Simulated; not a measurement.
Energy of WGe (space group No. 191) less that of WGe (space group No. 198), by level of theory

Both crystals are hypothetical: WGe set in the CoSn structure type (No. 191) and in the FeSi structure type (No. 198). No measured value is used here.

```csv
level (code),value (meV/atom)
PBE,149
PBEsol,197
PBE-D3(BJ),?
```

Q: What belongs in the gaps?

A: 
- PBE-D3(BJ), value (meV/atom): 237

Density-functional levels without +SOC have no spin–orbit coupling. Each level is taken at its own relaxed cell. The program's density-functional and Hartree–Fock values are scalar-relativistic unless marked +SOC, with PAW data made under PBE.
